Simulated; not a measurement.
We consider WTe₂ (P-3m1, No. 164, 12 atoms in the cell; start mp-1028586; a measured phase of this formula has another space group), described by PBEsol (PAW).

Settings: plane-wave cutoff 520 eV, 12×12×1 k mesh (along the axes of the cell as run), Fermi–Dirac smearing 0.01 eV, no spin polarisation, scalar-relativistic PAW data made under PBE.

Cell (relaxed at this level):

```yaml
crystal:
  lattice:
    - [3.49634, 0.00000, 0.00000]
    - [-1.74817, 3.02792, 0.00000]
    - [0.00000, 0.00000, 37.89431]
  atoms:
    - { symbol: Te, position: [0.33333, 0.66667, 0.95504] }
    - { symbol: Te, position: [0.66667, 0.33333, 0.04496] }
    - { symbol: Te, position: [0.33333, 0.66667, 0.32593] }
    - { symbol: Te, position: [0.66667, 0.33333, 0.67407] }
    - { symbol: Te, position: [0.66667, 0.33333, 0.76970] }
    - { symbol: Te, position: [0.33333, 0.66667, 0.23030] }
    - { symbol: Te, position: [0.66667, 0.33333, 0.14067] }
    - { symbol: Te, position: [0.33333, 0.66667, 0.85933] }
    - { symbol: W, position: [0.33333, 0.66667, 0.72183] }
    - { symbol: W, position: [0.66667, 0.33333, 0.27817] }
    - { symbol: W, position: [0.33333, 0.66667, 0.09281] }
    - { symbol: W, position: [0.66667, 0.33333, 0.90719] }
```

Task: Give the computed band gap, smallest direct gap on the k points sampled and direct gap at Γ.

Result: 
* **band gap**: 0.86 eV
* **smallest direct gap on the k points sampled**: 1.11 eV
* **direct gap at Γ**: 3.15 eV

Note: the cell is a slab of four WTe₂ layers (W in trigonal prisms) with vacuum between the slabs, so the gaps are those of a thin film, not of a bulk crystal. The level has no dispersion term, so the spacing of the layers within the slab can rest on weak binding.

Spin–orbit coupling is not included; with these elements it can move the gap by several tenths of an eV or more.

Computing time: around 3 core-minutes (rough).

A start named mp-… is a Materials Project structure, which need not be a measured phase.
